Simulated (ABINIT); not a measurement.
# A short convergence ladder for MgO (I4mm, 2 atoms in the cell)

```xyz
2
Lattice="0.0000 2.0987 2.0987 2.0987 0.0000 2.0987 2.0987 2.0987 0.0000" Properties=species:S:1:pos:R:3 pbc="T T T"
Mg     0.0000     0.0000     0.0500
O      2.0987     2.0987     2.0987
```

Base method: PBE, PAW (JTH v2.0 PBE PAW) (plane waves; ABINIT).

Base settings: pseudos = [Mg.GGA_PBE-JTH.xml, O.GGA_PBE-JTH.xml]; ecut = 48 Ry; pawecutdg = 96 Ry; pawxcdev = 0; ixc = 11; occopt = 3; tsmear = 0.00073499 Ha; ngkpt = 6 6 6; nshiftk = 1; shiftk = 0 0 0.

**The width of Fermi-Dirac smearing**

The mesh stays at the base's, so the ladder's end is converged at best in this setting alone.

Only quantities that move along the ladder and can be compared are tabulated.

| tsmear | free energy less the last step's (meV/atom) | pressure (GPa) |
|---|---|---|
| 0.0367493 Ha | -27.58 | 9.11 |
| 0.0183747 Ha | -0.41 | 6.81 |
| 0.00734986 Ha | 0.00 | 6.74 |
| 0.00367493 Ha | 0.00 | 6.74 |

Widest tsmear that holds the pressure within 0.05 GPa of the last step, with all finer ones: 0.00734986 Ha; the step before is off by 0.07 GPa.

Widest tsmear that holds the free energy within 5 meV/atom of the last step, with all finer ones: 0.0183747 Ha; the step before is off by 28 meV/atom.

On the base run: the starting cell has typed, rounded lattice constants, without a prior relaxation at this level. Its lattice was rescaled by up to half a per cent. One atom was moved a little off its site on purpose. In the base run, with a pressure of about 7 GPa the cell is away from its equilibrium volume at this level.
